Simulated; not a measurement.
Start of a relaxation of (MgTe)4/(CdTe)10 zinc blende (110) superlattice on MgTe (MgTe held in this type, which need not be the stable form):

```
CELL_PARAMETERS angstrom
      4.60327     0.00000     0.00000
      0.00000     6.51000     0.00000
      0.00000     0.00000    32.88400
ATOMIC_POSITIONS crystal
  Mg 0.00000 0.00000 0.00000
  Te 0.50000 0.25000 0.00000
  Mg 0.50000 0.50000 0.06999
  Te 0.00000 0.75000 0.06999
  Mg 0.00000 0.00000 0.13998
  Te 0.50000 0.25000 0.13998
  Mg 0.50000 0.50000 0.20998
  Te 0.00000 0.75000 0.20998
  Cd 0.00000 0.00000 0.28098
  Te 0.50000 0.25000 0.28098
  Cd 0.50000 0.50000 0.35298
  Te 0.00000 0.75000 0.35298
  Cd 0.00000 0.00000 0.42498
  Te 0.50000 0.25000 0.42498
  Cd 0.50000 0.50000 0.49698
  Te 0.00000 0.75000 0.49698
  Cd 0.00000 0.00000 0.56899
  Te 0.50000 0.25000 0.56899
  Cd 0.50000 0.50000 0.64099
  Te 0.00000 0.75000 0.64099
  Cd 0.00000 0.00000 0.71299
  Te 0.50000 0.25000 0.71299
  Cd 0.50000 0.50000 0.78500
  Te 0.00000 0.75000 0.78500
  Cd 0.00000 0.00000 0.85700
  Te 0.50000 0.25000 0.85700
  Cd 0.50000 0.50000 0.92900
  Te 0.00000 0.75000 0.92900
```

The numbers are results of PBE (plane waves to 420 eV, PAW), not measurements. No spin–orbit coupling. Its k-point mesh 5×4×1, Fermi–Dirac width 0.01 eV.

Held fixed: cell quantities a, b, angles; free forces relaxed under 0.02 eV/Å.

### Question
What does it relax into, and how much energy is released?

### Answer
The energy falls by 0.039 eV, and the end has space group Pmn2_1, which the start had and the run cannot lower.

```
CELL_PARAMETERS angstrom
      4.60327     0.00000     0.00000
      0.00000     6.51000     0.00000
      0.00000     0.00000    32.94525
ATOMIC_POSITIONS crystal
  Mg 0.00000 0.99774 0.00026
  Te 0.50000 0.24519 0.00083
  Mg 0.50000 0.49773 0.07027
  Te 0.00000 0.74683 0.07001
  Mg 0.00000 0.99773 0.13971
  Te 0.50000 0.24683 0.13997
  Mg 0.50000 0.49774 0.20972
  Te 0.00000 0.74519 0.20915
  Cd 0.00000 0.99720 0.28044
  Te 0.50000 0.25514 0.28037
  Cd 0.50000 0.49778 0.35266
  Te 0.00000 0.75445 0.35268
  Cd 0.00000 0.99816 0.42476
  Te 0.50000 0.25450 0.42477
  Cd 0.50000 0.49817 0.49686
  Te 0.00000 0.75451 0.49685
  Cd 0.00000 0.99812 0.56895
  Te 0.50000 0.25448 0.56894
  Cd 0.50000 0.49812 0.64103
  Te 0.00000 0.75448 0.64103
  Cd 0.00000 0.99817 0.71312
  Te 0.50000 0.25451 0.71312
  Cd 0.50000 0.49816 0.78522
  Te 0.00000 0.75450 0.78521
  Cd 0.00000 0.99778 0.85731
  Te 0.50000 0.25445 0.85730
  Cd 0.50000 0.49720 0.92954
  Te 0.00000 0.75514 0.92961
```
